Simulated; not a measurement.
Lattice thermal conductivity (direction average) of CuI in the zinc blende structure from the phonon Boltzmann equation with three-phonon and isotope scattering, LDA functional, plane-wave PAW; third-order constants from a 54-atom supercell out to 5.4 Å, harmonic mesh 6×6×6, k mesh 6×6×6, scattering mesh 15×15×15. Dynamical quadrupoles are not included in the interpolation of the phonons between the solved wave vectors. Spin-orbit coupling is not included. Unless called populations, κ holds the coherence term between modes besides the Boltzmann populations.

```tsv
T (K)	κ (W/m/K)
200	22.9
250	18.1
300	15.0
400	11.2
500	8.91
600	?
```

### Question
Fit a power law y = A x^b to κ (y) against T (x) over the rows shown, predict the withheld row, and say how far to trust it.

### Answer
With u = ln x and v = ln y, the means are 5.746 and 2.668, Σ(u−ū)(v−v̄) = -0.5474 and Σ(u−ū)² = 0.5325, so the slope is -1.03 and the intercept 8.575. The largest residual of the fit is 0.076. At x = 600 it predicts 7.38; the computed value is 7.43, so the extrapolation misses by -0.05 (-0.7 %). The form of the fit is imposed, not derived, and one withheld row is a single test of it.

The result is for a perfect infinite crystal and omits four-phonon processes.

No phase change or melting is allowed for: the numbers belong to this structure as given.

The PAW data sets were generated under PBE and serve the other functionals too.
